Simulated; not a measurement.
The parent structure is KNbO3 in the cubic perovskite structure (space group Pm-3m, No. 221).

```cif
data_KNbO3
_chemical_formula_sum 'K1 Nb1 O3'
_space_group_name_H-M_alt 'P 1'
_space_group_IT_number 1
_cell_length_a 3.98649
_cell_length_b 3.98649
_cell_length_c 3.98649
_cell_angle_alpha 90.000
_cell_angle_beta 90.000
_cell_angle_gamma 90.000
loop_
_space_group_symop_operation_xyz
  'x, y, z'
loop_
_atom_site_label
_atom_site_type_symbol
_atom_site_fract_x
_atom_site_fract_y
_atom_site_fract_z
_atom_site_occupancy
K1 K 0.00000 0.00000 0.00000 1
Nb1 Nb 0.50000 0.50000 0.50000 1
O1 O 0.00000 0.50000 0.50000 1
O2 O 0.50000 0.50000 0.00000 1
O3 O 0.50000 0.00000 0.50000 1
```

All numbers come from PBEsol, PAW, 420 eV (spin-orbit coupling left out).

Before the change:

| Property | Value |
|---|---|
| Smallest direct gap | 2.18 eV |
| Band gap | 1.53 eV |
| Gap character | indirect, R → Γ |

One thing is altered: the cell is scaled by 1.0132 in all directions; the atoms relax in the strained cell.

Task: What does the calculation give for the smallest direct gap after the change?

Result: The smallest direct gap falls by 0.07 eV to 2.11 eV.

Task: Predict the new band gap.

Result: The band gap shrinks by 0.074 eV (1.53 eV → 1.45 eV).

Task: What does the calculation give for the gap character after the change?

Result: The gap character remains indirect, R → Γ.

Whether these cells are dynamically stable was not tested. Many cubic perovskites are stable only at high temperature; tilts and polar distortions were not tested. This is not the structure that KNbO3 has at room temperature and ambient pressure.
